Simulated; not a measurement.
Start of a relaxation of fcc Ir (1 1 1) on tetragonal PbTiO3 (1 1 0) (film strained to the substrate, started from cuts of the bulks and a machine-learned relaxation; slabs Pb5Ti5O13 and Ir20, which can lie off the formulas), prepared with a machine-learned potential:

```xyz
43
Lattice="5.4291 0.0000 0.0017 0.0000 4.7810 -0.0037 -1.8016 0.3787 24.5780" Properties=species:S:1:pos:R:3 pbc="T T T"
Pb     1.0940     4.8485     1.1010
Ti     3.9405     2.5079     1.3917
O      4.0286     0.7891     1.7418
Pb     3.9277     4.7391     3.9516
Ti     1.2128     2.5512     3.9208
O      1.1691     0.8047     4.0322
O      2.5191     3.0453     2.4787
O     -0.1078     3.1161     2.5385
Pb     1.2044     4.6788     6.5865
Ti     3.9286     2.5403     6.6346
O      3.9339     0.7913     6.6252
O     -0.1400     3.0494     5.2706
O      2.5622     3.0230     5.2631
Pb     3.9141     4.7623     9.3202
Ti     1.2093     2.5767     9.3181
O      1.2283     0.8268     9.2640
O      2.5759     3.0347     7.9978
O     -0.1356     3.0286     7.9836
Pb     1.2392     4.9029    12.0293
Ti     3.9100     2.5775    11.9001
O      3.7962     0.8446    11.5394
O     -0.1443     3.0885    10.7296
O      2.5083     3.1642    10.7611
Ir    -0.8856     3.8439    14.2813
Ir     1.8917     3.8392    14.4540
Ir     3.1860     1.5169    14.4572
Ir     0.4355     1.5445    14.4659
Ir    -0.9016     2.3433    16.6585
Ir     1.8065     2.3006    16.6822
Ir     3.2364     4.7100    16.6215
Ir     0.4958     4.6958    16.5974
Ir    -0.8893     0.7605    18.8930
Ir     1.8325     0.7503    18.8933
Ir     3.1974     3.1454    18.8841
Ir     0.4729     3.1681    18.8802
Ir    -0.8703     3.9356    21.1423
Ir     1.8647     3.9100    21.1006
Ir     3.1520     1.5423    21.1879
Ir     0.4365     1.5690    21.1081
Ir    -0.9295     2.3662    23.3780
Ir     1.7687     2.4249    23.4386
Ir     3.2075     4.7149    23.3465
Ir     0.5511     4.7736    23.2623
```

Method: PBE (plane waves to 420 eV, PAW). No spin–orbit coupling; the runs are not spin-polarised. Its k-point mesh 5×6×1, Fermi–Dirac width 0.05 eV.

Held fixed: cell quantities a, b, gamma; free forces relaxed under 0.04 eV/Å.

Q: What does it relax into, and how much energy is released?

A: The energy falls by 1.166 eV, and the end has space group P1.

```xyz
43
Lattice="5.4289 -0.0002 0.0471 -0.0002 4.7808 0.0397 -1.5960 0.6019 24.5231" Properties=species:S:1:pos:R:3 pbc="T T T"
Pb     1.0731     5.1861     1.2385
Ti     3.7862     3.0608     1.2629
O      3.7986     1.2899     1.1224
Pb     3.7565     5.1054     3.9655
Ti     1.0428     2.9927     3.9342
O      1.0393     1.2627     4.0544
O      2.4171     3.4473     2.5583
O     -0.2974     3.4573     2.5340
Pb     1.0164     5.1459     6.6473
Ti     3.7311     3.0040     6.6548
O      3.7306     1.2580     6.6430
O     -0.3386     3.5501     5.2636
O      2.3952     3.5517     5.2889
Pb     3.7060     5.0656     9.3745
Ti     0.9912     2.9501     9.3266
O      0.9941     1.2223     9.1866
O      2.3724     3.5281     8.0115
O     -0.3628     3.5292     7.9856
Pb     0.9623     5.0844    12.0726
Ti     3.6797     2.9717    12.0391
O      3.6815     1.2046    12.1603
O     -0.3806     3.3883    10.7116
O      2.3302     3.3921    10.7400
Ir    -0.4094     3.7105    14.4007
Ir     2.3102     3.7091    14.4312
Ir     3.6661     1.3263    14.4131
Ir     0.9492     1.3600    14.5428
Ir    -0.4424     2.1238    16.6671
Ir     2.2995     2.1226    16.6963
Ir     3.6453     4.5065    16.6662
Ir     0.9278     4.5178    16.6969
Ir    -0.4519     0.5214    18.8797
Ir     2.2683     0.5114    18.9005
Ir     3.6203     2.9122    18.9198
Ir     0.9097     2.9042    18.8943
Ir    -0.4680     3.7049    21.0936
Ir     2.2420     3.6888    21.1747
Ir     3.5916     1.2972    21.1426
Ir     0.8992     1.2966    21.1282
Ir    -0.4890     2.1203    23.2334
Ir     2.2217     2.0625    23.4157
Ir     3.5865     4.4543    23.4238
Ir     0.8571     4.4559    23.4081
```
